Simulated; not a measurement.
The reference is AlSb in the zinc blende structure (space group F-43m, No. 216; a = 6.157 Å).

Perturbation: every lattice vector is shortened by 4.54 %, atoms relaxed at fixed cell.

Levels (PAW, earlier PAW set): PBEsol (420 eV, no SOC); HSE06+SOC (420 eV, spin-orbit coupling included).

The geometry is relaxed with PBEsol.

| Item | Value |
|---|---|
| PBEsol lowest conduction level above the VBM at special points | X 0.86 eV; U 1.48 eV; K 1.48 eV; Γ 2.61 eV |
| PBEsol valence-band top at Γ | 0.00, 0.00, 0.00 eV |

With HSE06+SOC at the same geometry, the lowest conduction level above the VBM at special points becomes X 1.25 eV; U 1.89 eV; K 1.89 eV; Γ 3.34 eV (PBEsol: X 0.86 eV; U 1.48 eV; K 1.48 eV; Γ 2.61 eV); the valence-band top at Γ (three highest Kramers pairs, from the VBM) changes from 0.00, 0.00, 0.00 eV to 0.00, 0.00, -0.77 eV. The threefold valence maximum splits by Δso ≈ 0.77 eV.

Single points use the geometry relaxed with PBEsol. The hybrid gap comes from the SCF mesh plus the semilocal run's edge points and a few special points and is an upper bound. The spin-orbit shifts are approximate. With Sb present, leaving out spin-orbit coupling can change the band edges. The levels and masses belong to the bands next to the band gap. The cells carry an imposed strain or load. Whether these cells are dynamically stable was not tested.
